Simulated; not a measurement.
Structure of amorphous silicon nitride (Si₃₆N₄₈) (periodic cell):

```
N4Si3
1.0
    9.89461     0.12346     0.01749
    0.12346    10.03479     0.07013
    0.01749     0.07013    10.01326
Si N
36 48
Direct
  0.89025   0.71125   0.76688
  0.16564   0.01860   0.87913
  0.94974   0.50936   0.65196
  0.81075   0.36469   0.05184
  0.25005   0.81186   0.42619
  0.34525   0.48360   0.16118
  0.51505   0.23811   0.02557
  0.03302   0.04695   0.40787
  0.66761   0.91715   0.71476
  0.66435   0.63126   0.80010
  0.42077   0.76062   0.17593
  0.55587   0.00513   0.25510
  0.16601   0.49033   0.40318
  0.20887   0.61974   0.66766
  0.18568   0.08280   0.60194
  0.40981   0.46336   0.53961
  0.75431   0.10850   0.91121
  0.46026   0.41704   0.77332
  0.85872   0.60561   0.04398
  0.38293   0.66223   0.90386
  0.66736   0.38707   0.50068
  0.96621   0.29851   0.54220
  0.93907   0.98966   0.68288
  0.44764   0.74387   0.62421
  0.10058   0.52460   0.08070
  0.12774   0.79024   0.12618
  0.48289   0.96065   0.95700
  0.34290   0.16479   0.78088
  0.43226   0.27332   0.32339
  0.71218   0.42577   0.26473
  0.56483   0.64565   0.35856
  0.00680   0.04478   0.07457
  0.45596   0.02438   0.51446
  0.01852   0.22697   0.81777
  0.74918   0.09116   0.48193
  0.82327   0.12281   0.21207
  0.35938   0.11511   0.61768
  0.62657   0.00128   0.85987
  0.01346   0.45944   0.48947
  0.20202   0.64901   0.48767
  0.62383   0.01551   0.57461
  0.58463   0.77096   0.72274
  0.17736   0.47699   0.22851
  0.44110   0.09844   0.35600
  0.70767   0.05990   0.31660
  0.10662   0.91234   0.01371
  0.39847   0.86203   0.51039
  0.95915   0.45477   0.00432
  0.08585   0.18657   0.49301
  0.96515   0.35249   0.71178
  0.98917   0.06098   0.24514
  0.27029   0.56640   0.01256
  0.17525   0.19323   0.74968
  0.30998   0.46977   0.68351
  0.41966   0.32226   0.14970
  0.52285   0.54991   0.86243
  0.54794   0.82578   0.27141
  0.83293   0.05223   0.05574
  0.43672   0.79472   0.00518
  0.04378   0.63301   0.72764
  0.71240   0.54133   0.39440
  0.69054   0.26827   0.96593
  0.47959   0.61919   0.50778
  0.33989   0.02271   0.88115
  0.32023   0.72085   0.74845
  0.25374   0.79745   0.24197
  0.83599   0.86410   0.71919
  0.79611   0.26312   0.50763
  0.43561   0.27589   0.86971
  0.79080   0.68923   0.91287
  0.00608   0.67376   0.11613
  0.45588   0.59747   0.22481
  0.87823   0.11862   0.78698
  0.73125   0.51261   0.11476
  0.79403   0.58325   0.68839
  0.58550   0.34042   0.35432
  0.54702   0.38263   0.62376
  0.10583   0.96204   0.72089
  0.16676   0.95575   0.45907
  0.32235   0.38595   0.41613
  0.07921   0.15669   0.96937
  0.89819   0.00740   0.51165
  0.82130   0.29495   0.20964
  0.51913   0.06545   0.09105
```

Methods: PBE, scalar-relativistic without spin-orbit coupling; r2SCAN, scalar-relativistic without spin-orbit coupling; HSE06, scalar-relativistic without spin-orbit coupling. Neutral PBE cell, which sets geometry, pressure and energy: sampling: a 2×2×2 Γ-centred mesh; Fermi-Dirac width 0.02 eV; no spin polarisation. Exact exchange is cut at the faces of this 10 Å cell, which leaves hybrid gaps a finite-size error.

A CHGNet melt-quench gave the starting glass, which DFT then relaxed. N atoms were pushed apart under 1.9 Å during the dynamics, to hinder bonds among them. The hot cell started wider than the set density and was brought back towards it in steps. It is the lowest in DFT energy of 2 quenches. It is a model cell: composition and starting density were chosen by hand, and all elements were melted together. No dispersion term was used. Its density started from a set value of 2.72 and ended at 2.81 g/cm³. The quench (nominally 150 K/ps over its main leg) was far faster than any real one, so the model tends to hold more defects than a real film. One small periodic cell is one sample of the glass; other quenches scatter about these values. Volume and shape were free in the relaxation.

### Question
Give the pressure, the energy against reference phases and the spacing of the highest filled and lowest empty levels.

### Answer

```yaml
Pressure on a 2×2×2 Γ-centred mesh: 0.10 GPa
Largest force and stress component on that mesh (the relaxation ran on the zone centre alone): 0.08 eV/Å and 0.1 GPa
Energy relative to beta Si3N4 (lowest mix at this level among the phases computed, not always the ambient ones): 0.354 eV/atom
Level gap on a 2×2×2 Γ-centred mesh (PBE): 2.42 eV
Level gap at the zone centre (PBE): 2.45 eV
Level gap at the zone centre (r2SCAN): 2.89 eV
Level gap at the zone centre (HSE06): 3.75 eV
Distance between the nearest levels spread over more than a fifth of the atoms or a third of the atoms of their main element (six at least) (PBE, zone centre): 2.87 eV
```

### Question
At PBE and the zone centre, how localised are the states just below and above the Fermi level (participation number: the atoms over which a state spreads)?

### Answer
The highest filled state is spread over 7.7 atoms' worth, largest on N53, with weights by element (charge in smoothed Voronoi cells) N 0.89, Si 0.11. The lowest empty state is spread over 23.2 atoms' worth, largest on Si26, with weights by element (charge in smoothed Voronoi cells) Si 0.54, N 0.46.

At PBE the levels at the filled edge of the gap are localised (band-tail or defect states), and the nearest spread-out levels lie 2.9 eV apart at the zone centre.

Bonds are counted up to Si-Si 2.60 Å, Si-N 2.26 Å, N-N 1.70 Å. Two cations that share two anions don't count as bonded, nor two that share one unless they lie closer than Si-Si 2.38 Å.

A PBE run started with 1 μB on atoms that lack a bond or may hold spare charge lost its moments; other starts weren't tried.
